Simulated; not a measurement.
Surface: Si(111) 1x1 surface, 6 top atoms, 3 bilayers, bottom bilayer H-capped and fixed, every top atom capped by H; cell 11.5 x 6.6 Å; two neighbouring H replaced by OH; about 9 Å thick over its heavy atoms, 18 atoms held. Level of theory: PBE-D3(BJ) (plane waves to 420 eV, PAW). Sampling: 1x2x1 k points. The slab states were run without spin polarisation. No Hubbard U. A thicker slab, a larger cell or a denser mesh can move such energies by a tenth of an eV or more. Electronic energies at 0 K: ends relaxed, saddle points by climbing-image NEB or a search from the band's top, no zero-point energy. A partial Hessian shows a single imaginary mode at the top, within the atoms moved. The relaxed ends are local minima reached from one prepared geometry each.

Consider this step: H2O attacks the fragment of TiCl4 (twice exchanged) and HCl forms. It starts from the surface left by an earlier step (the surface fragment of TiCl4 exchanges a second ligand with a neighbouring O-H group), after HCl has left. Bonds to break: Ti(a0)-Cl(a2), O(c0)-H(c1). Bonds to form or keep: Ti(a0)-O(c0), Cl(a2)-H(c1).

Relaxed start, atoms near the reaction:

```
atom    x (Å)   y (Å)   z (Å)
------  -----  ------  ------
Si(1)   2.003   3.396   9.473
H(14)   0.001   0.078  11.060
Si(15)  3.844   0.002   9.440
Si(16)  5.622   3.314   9.490
Si(18)  3.836   4.483   8.552
H(29)   3.898  -0.086  10.937
H(44)   7.605   0.119  11.030
O(46)   5.218   3.164  11.107
O(48)   2.465   3.524  11.080
Ti(a0)  3.759   3.050  12.253
Cl(a2)  2.413   1.422  13.153
Cl(a4)  3.951   4.768  13.652
O(c0)   5.241   1.683  13.239
H(c1)   4.821   0.841  13.501
H(c2)   5.991   1.477  12.654
```

**Question.** What does the calculation give for this step?

**Answer.** Barrier 0.61 eV forward and 0.31 eV back, reaction energy +0.29 eV (the top comes from a saddle search started at the highest image of an unfinished band).

**Question.** How long are the bonds that change, at the top of the path?

**Answer.** 
```json
[
 {"pair": "Ti(a0)-Cl(a2)", "start (Å)": "2.30", "top (Å)": "2.80", "end (Å)": "4.11"},
 {"pair": "Ti(a0)-O(c0)", "start (Å)": "2.24", "top (Å)": "1.91", "end (Å)": "1.81"},
 {"pair": "Cl(a2)-H(c1)", "start (Å)": "2.50", "top (Å)": "1.50", "end (Å)": "1.31"},
 {"pair": "O(c0)-H(c1)", "start (Å)": "0.98", "top (Å)": "1.29", "end (Å)": "1.85"}
]
```
